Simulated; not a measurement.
## ScCo2 (Fd-3m, No. 227)

These are PBEsol (plane waves, PAW) values and carry that method's errors.

Numerical settings: plane-wave cutoff 500 eV, 14×14×14 k mesh, Fermi–Dirac smearing 0.1 eV, spin-polarised start, scalar-relativistic PAW data made under PBE.

Cell (relaxed at this level):

```xyz
6
Lattice="0.0000 3.3841 3.3841 3.3841 0.0000 3.3841 3.3841 3.3841 0.0000" Properties=species:S:1:pos:R:3 pbc="T T T"
Sc     3.3841     3.3841     3.3841
Sc     5.0761     5.0761     5.0761
Co     2.5381     0.8460     2.5381
Co     0.8460     0.8460     0.8460
Co     0.8460     2.5381     2.5381
Co     2.5381     2.5381     0.8460
```

```
Item      Value
--------  -----
band gap   none
```

Note: the run is magnetic, with all Co moments parallel (about 0.68 μB each) and small opposite moments on Sc (about 0.14 μB); this order was assumed, not searched for or taken from measurement; the volume lies 5 % below that of the published cell.

Static lattice: no zero-point or thermal effects.

Computing time: very roughly 12 core-minutes.
